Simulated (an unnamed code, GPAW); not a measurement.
An unnamed-code input for a self-consistent single point of CaCd2Au4 (I4/mmm, 7 atoms in the cell) (DFT, LDA (PW92), plane waves, PAW files made with PBE):

Unnamed-code input:
```yaml
# Ca(CdAu2)2
crystal:
  lattice:
    - [-3.555917, 3.555917, 2.752905]
    - [3.555917, -3.555917, 2.752905]
    - [3.555917, 3.555917, -2.752905]
  atoms:
    - { symbol: Ca, position_ang: [0.000000, 0.000000, 0.000000] }
    - { symbol: Cd, position_ang: [3.555917, 0.000000, 1.376453] }
    - { symbol: Cd, position_ang: [0.000000, 3.555917, 1.376453] }
    - { symbol: Au, position_ang: [2.159508, 2.159508, 0.000000] }
    - { symbol: Au, position_ang: [1.396409, 1.396409, 2.752905] }
    - { symbol: Au, position_ang: [1.396409, -1.396409, 2.752905] }
    - { symbol: Au, position_ang: [-1.396409, 1.396409, 2.752905] }
basis:
  ecutwfc: 420.0 eV
kpoints:
  mp_grid: { grid: [5, 5, 5] }
hamiltonian:
  xc: lda
  pseudopotentials: { paw: { folder: ./paw }, kind: paw }
scf:
  occupations: { method: gaussian, width: 0.1 eV }
output:
  forces: true
  eigenvalues: true
  stress: true
```

Problem. Give the GPAW input for the same structure, mesh, smearing and functional.

Solution. This is the input that was run; spellings and numerical settings could be chosen otherwise.

```python
from ase import Atoms
from ase.units import GPa
from gpaw import GPAW

atoms = Atoms(['Ca', 'Cd', 'Cd', 'Au', 'Au', 'Au', 'Au'],
              cell=[[-3.555917, 3.555917, 2.752905],
                    [3.555917, -3.555917, 2.752905],
                    [3.555917, 3.555917, -2.752905]],
              positions=[[0.000000, 0.000000, 0.000000],
                         [3.555917, 0.000000, 1.376453],
                         [0.000000, 3.555917, 1.376453],
                         [2.159508, 2.159508, 0.000000],
                         [1.396409, 1.396409, 2.752905],
                         [1.396409, -1.396409, 2.752905],
                         [-1.396409, 1.396409, 2.752905]],
              pbc=True)

calc = GPAW(mode={'name': 'pw', 'ecut': 600},
            xc='LDA',
            kpts=(5, 5, 5),
            occupations={'name': 'methfessel-paxton', 'width': 0.1, 'order': 0},
            nbands=-11,
            convergence={'density': 1e-05},
            symmetry={'symmorphic': False, 'tolerance': 0.0005},
            maxiter=150)

atoms.calc = calc

energy = atoms.get_potential_energy()
print('Energy (eV):', round(energy, 6))
forces = atoms.get_forces()
print('Forces (eV/Ang):')
print(forces.round(5))
stress = atoms.get_stress()
print('Stress (GPa, Voigt):', (stress / GPa).round(4))
```

Basis, cutoffs, solver keys and any potentials are the target program's own. This input uses DFT LDA (Perdew-Wang 92), plane waves, GPAW PAW datasets LDA (gpaw-data 1.0.1). LDA parametrisations can differ slightly between programs.

The starting cell comes from a database of computed structures (which also holds hypothetical and non-ambient phases and stackings), without a prior relaxation at this level. Its lattice was rescaled by a random factor within 2.5 % of one.
